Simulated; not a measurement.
A computed series for WS2: stacking variants

Consider WS₂ in the 2H-MoS2 type structure (space group P6_3/mmc, No. 194; a = 3.154 Å, c = 12.137 Å; layered, stacked along the Cartesian z axis).

Each stacking is fully relaxed; a/√3 is a third of the long diagonal of a hexagonal layer's cell, and shifts in brackets are in units of the in-plane vectors.

Levels (PAW): PBE-D3(BJ) (420 eV, spin-orbit coupling left out); r2SCAN+rVV10 (500 eV, spin-orbit coupling left out).

The base cell above is that of PBE-D3(BJ); each level relaxes its own structures.

```json
[
 {"case": "one layer a cell, next layer not shifted, start P-6m2", "band gap, PBE-D3(BJ)": "1.28 eV", "band gap, r2SCAN+rVV10": "[?]"},
 {"case": "one layer a cell, next layer shifted by a/√3 one way, start R3m", "band gap, PBE-D3(BJ)": "0.91 eV", "band gap, r2SCAN+rVV10": "1.16 eV"},
 {"case": "two layers a cell, second shifted by a/√3 one way, start P-6m2", "band gap, PBE-D3(BJ)": "0.90 eV", "band gap, r2SCAN+rVV10": "[?]"},
 {"case": "two layers a cell, second turned by 180° and shifted by a/√3 one way, start P6_3/mmc", "band gap, PBE-D3(BJ)": "1.26 eV", "band gap, r2SCAN+rVV10": "1.48 eV"},
 {"case": "two layers a cell, second turned by 180° and shifted by a/√3 the other way, start P6_3/mmc", "band gap, PBE-D3(BJ)": "0.96 eV", "band gap, r2SCAN+rVV10": "1.22 eV"}
]
```

Q: What belongs in the blanks?

A: 
- one layer a cell, next layer not shifted, start P-6m2, band gap, r2SCAN+rVV10: 1.49 eV
- two layers a cell, second shifted by a/√3 one way, start P-6m2, band gap, r2SCAN+rVV10: 1.16 eV

PBE-D3(BJ) lies below r2SCAN+rVV10 in every row, by between 0.2 and 0.3 eV. Near ties aside, they put the cases in the same order.

Spin-orbit coupling, missing from the scalar runs, can matter with W. Whether these cells are dynamically stable was not tested.
